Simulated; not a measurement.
## Response to strain in BN

Base system: BN in the zinc blende structure (space group F-43m, No. 216).

BN is modelled in the cubic space group F-43m (No. 216), the zinc blende structure, Pearson symbol cF8. Conventional cell: a = b = c = 3.6097 Å, α = β = γ = 90.00°. B on 4a sees 4 N at 1.563 Å (tetrahedral). N on 4d sees 4 B at 1.563 Å (tetrahedral). (Neighbours: up to the widest gap in distance over summed covalent radii, below 1.35, at either atom.)
(The calculation used a cell of 2 atoms; values per cell refer to that cell.)

Strains are applied to the cell and any free atomic positions relax.

Level of theory: r2SCAN, no spin-orbit coupling.

Notes on the quantities. hole mass: degenerate bands, along [100].

| change | hole mass | band gap | volume per atom |
|---|---|---|---|
| base | 0.48, 0.51, 0.51 mₑ (at Γ) | 5.00 eV | 5.88 Å³ |
| isotropic strain −3.00 % | 0.49, 0.49, 0.51 mₑ (at Γ) | 5.12 eV | 5.37 Å³ |
| isotropic strain −2.50 % | 0.50 mₑ (at Γ) | 5.10 eV | 5.45 Å³ |
| isotropic strain −2.00 % | 0.50 mₑ (at Γ) | 5.08 eV | 5.53 Å³ |
| isotropic strain −1.50 % | 0.50 mₑ (at Γ) | ? | 5.62 Å³ |
| isotropic strain −1.00 % | 0.50 mₑ (at Γ) | 5.04 eV | 5.70 Å³ |
| isotropic strain −0.50 % | 0.48, 0.51, 0.51 mₑ (at Γ) | 5.02 eV | 5.79 Å³ |

Fill in the withheld entries from the trend.


- isotropic strain −1.50 %, band gap: 5.06 eV

Effective masses come from finite differences of ±0.01 Å⁻¹. Whether these cells are dynamically stable was not tested.
